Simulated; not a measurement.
The parent structure is MnSi (space group P2_13, No. 198; a = 4.518 Å; ferromagnetic). Axes: x, y, z lie along the cube axes.

Method: PBE (plane waves to 420 eV, PAW, no spin-orbit coupling).

For the base:

| Property | Result |
|---|---|
| Pressure | 0.0 GPa |
| Magnetic state | ferromagnetic |
| Shortest interatomic distance | 227.9 pm |

Now apply this change: strain tensor (xx, yy, zz, yz, xz, xy) = (+1.49, −2.48, +0.13, −0.82, −0.27, +0.59) %; the atoms relax in the strained cell.

**Question.** Estimate the effect on the pressure, magnetic state and shortest interatomic distance.

**Answer.** The pressure (mean of the normal stresses, compression positive) goes from zero to 2.1 GPa; the magnetic state stays ferromagnetic; the shortest interatomic distance drops by 1.8 pm, from 227.9 pm to 226.1 pm.

Other magnetic orders, which the real material may have, were not ruled out. Stability against distortions was not tested.

The program is a code for electronic structure.
